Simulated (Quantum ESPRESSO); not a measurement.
Input and output of a zone-centre phonon calculation for NiAl (Pm-3m, 2 atoms in the cell) (Quantum ESPRESSO).

Level of theory: LDA (PZ), GBRV 1.5 ultrasoft (LDA) pseudopotentials (plane waves; Quantum ESPRESSO).

```
NiAl
1.0
    2.88133     0.00000     0.00000
    0.00000     2.88133     0.00000
    0.00000     0.00000     2.88133
Al Ni
1 1
Direct
  0.50000   0.50000   0.50000
  0.00000   0.00000   0.00000
```

Reference input (self-consistent single point, DFT, LDA (PZ), plane waves, GBRV 1.5 ultrasoft (LDA) pseudopotentials): ecutwfc = 50 Ry; ecutrho = 400 Ry; occupations = smearing; smearing = fd; degauss = 0.0073499 Ry; potentials = {Al: al_lda_v1.uspp.F.UPF, Ni: ni_lda_v1.4.uspp.F.UPF}; K_POINTS = automatic 11 11 11 0 0 0; conv_thr = 1e-10 Ry. This run's input differs from it in these lines:

```diff
@@ -13,4 +13,4 @@
   ntyp = 2,
-  ecutwfc = 50,
-  ecutrho = 400,
+  ecutwfc = 30,
+  ecutrho = 240,
   occupations = 'smearing',
```

Step 2 (ph.x):

```fortran
phonons at the zone centre
&inputph
  prefix = 'run',
  outdir = './tmp/',
  tr2_ph = 1.0d-14,
  fildyn = 'dyn.G',
/
0.0 0.0 0.0
```

Step 3 (dynmat.x):

```fortran
&input
  fildyn = 'dyn.G',
  asr = 'crystal',
/
```

Log, with long lists cut:

Output of step 1:

```
     Self-consistent Calculation

     iteration #  1     ecut=    30.00 Ry     beta= 0.70

---- Real-time Memory Report at c_bands before calling an iterative solver
            74 MiB given to the printing process from OS
            20 MiB allocation reported by mallinfo(arena+hblkhd)
------------------

     total energy              =    -313.99907170 Ry
     estimated scf accuracy    <      54.41135505 Ry

     iteration #  2     ecut=    30.00 Ry     beta= 0.70

---- Real-time Memory Report at c_bands before calling an iterative solver
            82 MiB given to the printing process from OS
   [... lines left out ...]

---- Real-time Memory Report at c_bands before calling an iterative solver
            84 MiB given to the printing process from OS
            51 MiB allocation reported by mallinfo(arena+hblkhd)
------------------

     total energy              =    -349.78565282 Ry
     estimated scf accuracy    <          1.6E-10 Ry

     iteration # 24     ecut=    30.00 Ry     beta= 0.70

---- Real-time Memory Report at c_bands before calling an iterative solver
            84 MiB given to the printing process from OS
            51 MiB allocation reported by mallinfo(arena+hblkhd)
------------------
     End of self-consistent calculation

     the Fermi energy is    13.4614 ev

!    total energy              =    -349.78565282 Ry
     estimated scf accuracy    <          2.5E-11 Ry
     smearing contrib. (-TS)   =      -0.00221410 Ry
     internal energy E=F+TS    =    -349.78343872 Ry

     convergence has been achieved in  24 iterations

     Forces acting on atoms (cartesian axes, Ry/au):

     atom    1 type  1   force =     0.00000000    0.00000000    0.00000000
     atom    2 type  2   force =     0.00000000    0.00000000    0.00000000

     Total force =     0.000000     Total SCF correction =     0.000000

          total   stress  (Ry/bohr**3)                   (kbar)     P=    -1056.38
  -0.00718115   0.00000000   0.00000000        -1056.38        0.00        0.00
   0.00000000  -0.00718115   0.00000000            0.00    -1056.38        0.00
   0.00000000   0.00000000  -0.00718115            0.00        0.00    -1056.38

   JOB DONE.
```

Output of step 2:

```
     Reading xml data from directory:

     ./tmp/run.save/

     G-vector sticks info
     --------------------
     sticks:   dense  smooth     PW     G-vecs:    dense   smooth      PW
     Sum         569     293     97                10131     3695     739

     Reading collected, re-writing distributed wavefunctions in ./tmp/

     Number and degeneracy of irreps per q-point
       N         xq(1)         xq(2)         xq(3)   N irreps
       1   0.000000000   0.000000000   0.000000000       2
        3   3

     Calculation of q =    0.0000000   0.0000000   0.0000000

     phonons at the zone centre

     bravais-lattice index     =            0
     lattice parameter (alat)  =       5.4449  a.u.
     unit-cell volume          =     161.4268 (a.u.)^3
   [... lines left out ...]
     Using radial grid of  865 points,  6 beta functions with:
     Q(r) pseudized with 10 coefficients,  rinner =    0.980   0.980   0.980
                                                       0.980   0.980

     Mode symmetry, O_h (m-3m)  point group:

     Atomic displacements:
     There are    2 irreducible representations

     Representation     1      3 modes -  To be done

     Representation     2      3 modes -  To be done

     Alpha used in Ewald sum =   2.3000
     Representation #   1 modes #   1   2   3

     Self-consistent Calculation

      iter #   1   av.it.:   9.9
      thresh= 1.000E-02 alpha_mix =  0.700 |ddv_scf|^2 =  4.444E-05

      iter #   2   av.it.:  13.3
      thresh= 6.667E-04 alpha_mix =  0.700 |ddv_scf|^2 =  1.759E-06

   [... 3 blocks of this kind left out ...]

      iter #   6   av.it.:  13.9
      thresh= 1.150E-07 alpha_mix =  0.700 |ddv_scf|^2 =  9.630E-16
     End of self-consistent calculation

     Convergence has been achieved

     Representation #   2 modes #   4   5   6

     Self-consistent Calculation

      iter #   1   av.it.:   4.8
      thresh= 1.000E-02 alpha_mix =  0.700 |ddv_scf|^2 =  4.819E-08

      iter #   2   av.it.:  12.5
      thresh= 2.195E-05 alpha_mix =  0.700 |ddv_scf|^2 =  3.762E-09

   [... 2 blocks of this kind left out ...]

      iter #   5   av.it.:  13.5
      thresh= 7.520E-08 alpha_mix =  0.700 |ddv_scf|^2 =  2.769E-15

     End of self-consistent calculation

     Convergence has been achieved

     Number of q in the star =    1
     List of q in the star:
          1   0.000000000   0.000000000   0.000000000

     Diagonalizing the dynamical matrix

     q = (    0.000000000   0.000000000   0.000000000 )

 **************************************************************************
   [... lines left out ...]
     freq (    3) =       0.318323 [THz] =      10.618097 [cm-1]
     freq (    4) =       8.311350 [THz] =     277.236790 [cm-1]
     freq (    5) =       8.311350 [THz] =     277.236790 [cm-1]
     freq (    6) =       8.311350 [THz] =     277.236790 [cm-1]
 **************************************************************************

     Mode symmetry, O_h (m-3m)  point group:

     freq (   1-   3) =         10.6  [cm-1]   --> T_1u G_15  G_4- I
     freq (   4-   6) =        277.2  [cm-1]   --> T_1u G_15  G_4- I
   JOB DONE.
```

Output of step 3:

```
     diagonalizing the dynamical matrix ...

 q =      0.00000000     0.00000000     0.00000000
 **************************************************************************
     freq (    1) =      -0.000000 [THz] =      -0.000000 [cm-1]
 (  0.034900  -0.000000    -0.652923   0.000000     0.269208   0.000000   )
 (  0.034900  -0.000000    -0.652923   0.000000     0.269208   0.000000   )
     freq (    2) =       0.000000 [THz] =       0.000004 [cm-1]
 (  0.706245   0.000000     0.032276   0.000000    -0.013275   0.000000   )
 (  0.706245   0.000000     0.032276   0.000000    -0.013275   0.000000   )
     freq (    3) =       0.000000 [THz] =       0.000006 [cm-1]
 ( -0.000030   0.000000     0.269535   0.000000     0.653721   0.000000   )
 ( -0.000030   0.000000     0.269535   0.000000     0.653721   0.000000   )
     freq (    4) =       8.301555 [THz] =     276.910072 [cm-1]
 (  0.354593   0.000000     0.836544  -0.000000    -0.000000   0.000000   )
 ( -0.163007   0.000000    -0.384561   0.000000     0.000000  -0.000000   )
     freq (    5) =       8.301555 [THz] =     276.910072 [cm-1]
 (  0.000000   0.000000     0.000000   0.000000    -0.908593   0.000000   )
 (  0.000000   0.000000
     Polarizability (A^3 units)
     multiply by 1.000000 for Clausius-Mossotti correction
         0.000000    0.000000    0.000000
         0.000000    0.000000    0.000000
         0.000000    0.000000    0.000000

     IR activities are in (D/A)^2/amu units

# mode   [cm-1]    [THz]      IR
    1     -0.00   -0.0000    0.0000
    2      0.00    0.0000    0.0000
    3      0.00    0.0000    0.0000
    4    276.91    8.3016    0.0000
    5    276.91    8.3016    0.0000
    6    276.91    8.3016    0.0000

   JOB DONE.
```

The run converged in 24 iterations. 

Summary of the result:
| Item | Value |
|---|---|
| Free energy E − TS | -4759.0763 eV |
| Fermi level (on the code's own zero) | 13.46 eV |
| Pressure | -105.64 GPa |
| Zone-centre frequencies (cm⁻¹; negative means imaginary) | 0, 0, 0, 277, 277, 277 |

The starting cell has typed, rounded lattice constants, without a prior relaxation at this level. Its lattice was rescaled by up to half a per cent. Spin polarisation is off. The 30 Ry cutoff is too low for the total energy and the stress: the same cell at 50 Ry gives -4761.23 eV and -8.15 GPa, so most of the pressure above is an artefact of the small basis, not a real strain of the crystal.
